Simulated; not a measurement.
## By hand: surface energy of the Al(111) slab, the mean of its two faces

Consider the surface energy of the Al(111) slab, the mean of its two faces. Reaction: 18 Al (fcc) → cell A.

A: a slab of Al (fcc, Fm-3m) cut along (111), 18 atoms, hexagonal cell of 2.86 Å (7.1 Å²), symmetry P-3m1 within 0.02 Å, 39.7 Å thick under 16 Å of vacuum, in-plane vectors held at the crystal's; planes from bottom to top: Al × 18; all atoms within 0.5 Å of the crystal's sites, in a cell too small to show a reconstruction; spin state with PBE: run without spin.

Setting: static, neutral cells (PAW) whose structures rest at the PBE level. The program runs with its PAW set soft_1. Other levels take these structures. The lattices are those relaxed with PBE, so at other levels the solids can be strained, which adds to the spread. Space groups of crystals are read within 0.01 Å.

Total energies of the cells in eV, at zero smearing width. They compare only within one column; the weights balance every element.

```csv
cell,atoms,weight,PBE+D3(BJ),RPBE
A: Al(111) slab,18,+1,-9680.04977,-9727.30557
Al (fcc),1,−18,-537.83782,-540.44048
```

PBE+D3(BJ): (-9680.04977) − 18 × (-537.83782) = 1.0310 eV; dividing by 2 × 7.069 Å² and converting at 16.022 J/m² per eV/Å² gives 1.17 J/m².

RPBE: (-9727.30557) − 18 × (-540.44048) = 0.6230 eV; dividing by 2 × 7.069 Å² and converting at 16.022 J/m² per eV/Å² gives 0.71 J/m².
